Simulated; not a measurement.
For antifluorite Na₂Te, PBEsol+SOC (PAW) gives:

```
Property                Value
-------------------  --------
lattice parameter a   7.249 Å
bulk modulus         20.1 GPa
band gap              1.78 eV
```

What does Hartree–Fock (PAW) give for the same quantities?


- lattice constant a: 7.476 Å (goes up by 3.1 %)
- bulk modulus: 18.0 GPa (falls by 10 %)
- band gap: 7.93 eV (goes up by 6.15 eV)

Changes are worked out from the printed values.

Unless a cell is named, each level is at its own relaxed cell (PBEsol+SOC 31.74, Hartree–Fock 34.81 Å³/atom).

Spin–orbit coupling is included only where a level's name says +SOC; with heavier elements it mostly lowers gaps and can invert bands. Density-functional gaps are differences of (generalised) Kohn–Sham levels.

The program's density-functional and Hartree–Fock values are scalar-relativistic unless marked +SOC, with PAW data made under PBE.
